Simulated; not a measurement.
Effect of uniaxial strain ε_zz = −2.50 % on MgSe

The reference is MgSe in the rock salt structure (space group Fm-3m, No. 225; a = 5.391 Å). Axes: x, y, z lie along the cube axes.

The change: the cell is compressed by 2.50 % along z with no lateral relaxation, atoms relaxed at fixed cell.

The values are results of Kohn–Sham DFT with the LDA functional, run with PAW and 420 eV plane waves, scalar-relativistic without spin-orbit coupling, not measurements. Γ-centred 11×11×11 mesh, Fermi–Dirac width 0.05 eV.

```json
[
 {"quantity": "space group", "base": "Fm-3m (No. 225)", "changed": "I4/mmm (No. 139)", "shift": "–"},
 {"quantity": "shortest interatomic distance", "base": "2.696 Å", "changed": "2.628 Å", "shift": "-0.0674 Å"},
 {"quantity": "energy relative to the base (free energy F)", "base": "0 meV/atom", "changed": "+5.7 meV/atom", "shift": "+5.7 meV/atom"},
 {"quantity": "band gap", "base": "1.72 eV", "changed": "1.64 eV", "shift": "-0.08 eV"},
 {"quantity": "gap character", "base": "–", "changed": "indirect, Γ → M", "shift": "–"},
 {"quantity": "electron mass", "base": "0.49 mₑ along k, 0.23 mₑ across (at X)", "changed": "0.46 mₑ along k, 0.24 mₑ across (at X)", "shift": "–"},
 {"quantity": "valence-band top at Γ (three highest levels, from the VBM)", "base": "0.00, 0.00, 0.00 eV", "changed": "0.00, 0.00, -0.13 eV", "shift": "–"},
 {"quantity": "stress (xx, yy, zz, yz, xz, xy; compression positive)", "base": "–", "changed": "(0.95, 0.95, 3.93, 0.00, 0.00, 0.00) GPa", "shift": "–"}
]
```

Final structure:

```
MgSe
1.0
    0.00000     2.69565     2.62826
    2.69565     0.00000     2.62826
    2.69565     2.69565     0.00000
Mg Se
1 1
Cartesian
  0.00000   0.00000   0.00000
  2.69565   2.69565   2.62826
```

Cost of the whole job for the changed cell (relaxation, final SCF and bands): about 14 core-seconds (a rough figure).

Effective masses come from finite differences of ±0.01 Å⁻¹. Along k means along the line from Γ to the band edge. Whether these cells are dynamically stable was not tested. Labels are those of the standard path for the cell's own space group.
